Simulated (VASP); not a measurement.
**MgF2: band gap against strain**

MgF2 (rutile, P4_2/mnm, 10.889 Å³/atom and stress up to 0.12 GPa in the relaxed cell, c along z) under an equal strain ε along all three axes. PBEsol in VASP (plane waves, PAW), 600 eV, 8×8×10 Γ-centred mesh, Gaussian smearing 0.05 eV; ions are relaxed, or left where forces stay under 0.02 eV/Å, within the symmetry of each cell. Gaps are the smallest on the run's k-mesh, which can miss an edge that lies off it, without spin-orbit coupling; in all rows the valence edge lies at Γ and the conduction edge at Γ.

Here s stands for strain and Eg for gap.

```
strain (%)  gap (eV)
----------  --------
0.00           6.920
0.50           6.821
1.00           6.724
1.50           6.629
3.00               ?
```

### Question
Fit Eg against s with a straight line, and predict the withheld value at s = 3.00.

### Answer
Means: s 0.75000, Eg 6.7735. About the means, the sum of products is -0.24250 and the sum of squares of s is 1.2500; the slope is their ratio. Least squares gives Eg = 6.9190 - 0.19400·s. Residuals (row less fit): 0.0010, -0.0010, -0.0010, 0.0010; standard error 0.0014 (degrees of freedom: 2). Over these rows the gap moves by -19.4 ± 0.1 eV per unit strain, or -6.5 eV per unit of ln V. At the withheld row, Eg = 6.9190 - 0.19400 × 3.0 = 6.3370 eV. The calculation gives 6.356 eV, 0.0190 eV above the prediction (3.4 % of the range of Eg in the table). The row lies outside the fitted rows, so this is an extrapolation. From the scatter of the fitted rows alone, a prediction at this place has a standard error of 0.0033 eV, so the miss is 5.8 times that.

A polynomial of degree 2 through the 6 other runs of the series gives 6.355 there, so most of the miss is curvature that the fit leaves out. Rows are the converged runs of the series near zero and its far end, less any whose ions stayed unrelaxed beside relaxed ones; series whose fitted rows scatter by over a few per cent of the range, as at a crossing or softening among them, aren't shown in this form. Most that stay on the fit to the last digits aren't either.
